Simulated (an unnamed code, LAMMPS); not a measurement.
**Bulk modulus B0 of CsCl-type CoAl: levels of theory against measurement**

Reference value: 162 GPa (measured, room temperature, not corrected to a static lattice; as tabulated in Yamada et al. (2019), arXiv:1910.09660).

Problem. What do MEAM MoCoNiVFeAlCr_2nn.meam, PBE, r²SCAN, HSE06, Hartree–Fock give, and how far is each from the reference?

Solution. 
| level (code) | value (GPa) | cell (Å³/atom) | difference (%) |
|---|---|---|---|
| MEAM MoCoNiVFeAlCr_2nn.meam (LAMMPS) | 162 | 11.70 | 0.0 |
| PBE (unnamed code) | 179 | 11.60 | +10.5 |
| r²SCAN (unnamed code) | 198 | 11.25 | +22 |
| HSE06 (unnamed code) | 204 | 11.09 | +26 |
| Hartree–Fock (unnamed code) | 175 | 11.51 | +8.0 |

Leaving aside MEAM MoCoNiVFeAlCr_2nn.meam (doubt noted below): Closest of the ranked levels: Hartree–Fock (+8.0 %). Farthest off among them: HSE06 (+26 %). All 4 levels lie above the reference. Hartree–Fock's closeness is no sign of a sound description: its run without spin makes CoAl an insulator with a gap of 3.1 eV, while the crystal is a metal, as it is with PBE, r²SCAN and HSE06.

The reference isn't brought to a static lattice, while the calculations are for one, so the differences are not the levels' errors alone. A static lattice is as a rule stiffer than a warm one, by over a tenth in soft solids. The crystal itself was run without spin with PBE, r²SCAN, HSE06, Hartree–Fock; a magnetic state was not tried in these runs. MEAM MoCoNiVFeAlCr_2nn.meam: the potential file covers more elements than this solid holds. HSE06: the run has no spin polarisation, so it can have missed a magnetic state. Each level is taken at its own relaxed cell. Cutoffs and k meshes differ between the levels. The unnamed code's density-functional and Hartree–Fock values are scalar-relativistic unless marked +SOC, with PAW data made under PBE.

Empirical potentials (MEAM MoCoNiVFeAlCr_2nn.meam) are fitted to chosen data: where that held the value shown, agreement is built in, and what lay outside the fit can be far off.

Differences are worked out from the printed values.

The unnamed code is an electronic-structure program.
